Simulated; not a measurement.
```
CELL_PARAMETERS angstrom
      4.05084     0.00000     0.00000
     -2.02542     3.50813     0.00000
      0.00000     0.00000    16.57846
ATOMIC_POSITIONS crystal
  Zn 0.00000 0.00000 0.00034
  Se 0.00000 0.00000 0.15034
  Zn 0.66667 0.33333 0.20041
  Se 0.66667 0.33333 0.35009
  Zn 0.33333 0.66667 0.40008
  Se 0.33333 0.66667 0.54979
  Zn 0.00000 0.00000 0.59977
  Se 0.00000 0.00000 0.74947
  Zn 0.66667 0.33333 0.79984
  Se 0.66667 0.33333 0.94987
```

Values marked by level come from PBE (plane waves to 420 eV, PAW); HSE06 (plane waves to 420 eV, PAW). Geometries and values that name no level are of the first. Spin–orbit coupling is left out; PBE gaps are too small against experiment. Its k-point mesh 9×9×2, Fermi–Dirac width 0.01 eV. HSE06 ran on meshes of its own (6×6×1); its edges and gaps are taken over the mesh and over extra points off it, mostly where PBE has its edges.

### Question
Which polytype is this, and how does it compare with the cubic form?

### Answer
ZnSe 5H (hccch), stacking ACBAC, hexagonality 40 %, space group P3m1 (a stacking that need not occur in nature); +1.8 meV/atom against 3C, layer spacing over a = 0.8185 (ideal 0.8165), PBE gap 1.17 eV, HSE06 gap 2.27 eV.
